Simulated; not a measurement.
CdS under a change: 3 layers

The parent structure is CdS in the zinc blende structure (space group F-43m, No. 216; a = 5.927 Å). Axes: x, y, z lie along the cube axes.

The change: a free-standing slab of 3 layers (6 atoms, 2 a layer) is cut normal to [110], with 15 Å of vacuum and the in-plane cell held at bulk.

Level of theory: PBE, spin-orbit coupling left out, earlier PAW set. Settings: 8×6×1 k-points, 0.05 eV Fermi–Dirac smearing, for the changed cell.

```csv
quantity,base,changed,shift
layer's space group (with vacuum),–,Pmm2 (No. 25),–
shortest interatomic distance,4.850 bohr,4.684 bohr,-0.166 bohr
band gap,1.04 eV,1.75 eV,+0.71 eV
gap character,–,direct at Γ,–
"valence-band top at Γ (three highest levels, from the VBM)","0.00, 0.00, 0.00 eV","0.00, -0.34, -0.37 eV",–
excess energy per area of both faces (slab less bulk energy over the cell's area: twice a surface energy),–,0.76 J/m²,–
change of the spacing d12 from its bulk value of 2.096 Å,–,-5.9 %,–
```

The excess energy carries the mismatch between the slab's and the bulk's meshes. No phonon test of stability was made. Labels are those of the standard path for the cell's own space group.
